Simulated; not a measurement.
By hand: energy of configuration A over configuration B

Subject: the energy of configuration A over configuration B. The value is E(A) − E(B).

A: a layer of BN (P6₃/mmc), 33 atoms, hexagonal cell of 10.03 Å (87.1 Å²), symmetry P3m1 within 0.02 Å, 1.9 Å thick under 16 Å of vacuum, in-plane vectors held at the crystal's; planes from bottom to top: B16N16 | Rh, its two faces unlike (dipole correction applied); added, foreign or displaced atoms, above the top plane: Rh bound to 3 B at 2.33 Å and 3 N at 2.40 Å; partly filled levels (a metallic host or states in the gap) with PBE; spin state with PBE: net moment 1.0 μB a cell.

B: a layer of BN (P6₃/mmc), 33 atoms, hexagonal cell of 10.03 Å (87.1 Å²), symmetry P3m1 within 0.02 Å, 2.1 Å thick under 16 Å of vacuum, in-plane vectors held at the crystal's; planes from bottom to top: B16N16 | Rh, its two faces unlike (dipole correction applied); added, foreign or displaced atoms, above the top plane: Rh bound to 1 N at 2.10 Å and 3 B at 2.40 Å; spin state with PBE: net moment 1.0 μB a cell.

Setting: static, neutral cells (PAW) whose structures rest at the PBE+D3(BJ) level. The program runs with its default PAW set. Other levels take these structures. The lattices are those relaxed with PBE+D3(BJ), so at other levels the solids can be strained, which adds to the spread. Larger cells are relaxed from a start prepared with the learned potential CHGNet, on a coarser mesh till forces fall under 0.03 eV/Å, which some starts already meet. The d electrons get no Hubbard U. No search over spin orders was made beyond those shown. Cell A has symmetry P3m1 within 0.02 Å and got no random move, so less symmetric positions, which may lie lower, weren't tried. Cell B has symmetry P3m1 within 0.02 Å and got no random move, so less symmetric positions, which may lie lower, weren't tried.

Total energies of the cells in eV, at zero smearing width. They compare only within one column; the weights balance every element.

```
cell                       atoms  weight    PBE+D3(BJ)          RPBE
-------------------------  -----  ------  ------------  ------------
A: BN(0001) layer with Rh     33      +1  -15079.67919  -15126.72496
B: BN(0001) layer with Rh     33      −1  -15079.77345  -15126.88125
```

PBE+D3(BJ): (-15079.67919) − (-15079.77345) = 0.094 eV.

RPBE: (-15126.72496) − (-15126.88125) = 0.156 eV.

What follows from the PBE+D3(BJ) value: With equal degeneracies and no entropy terms, the ratio of A to B in equilibrium is exp(−ΔE/k_BT) with ΔE = 0.094 eV: 0.026 at 300 K and 0.34 at 1000 K.
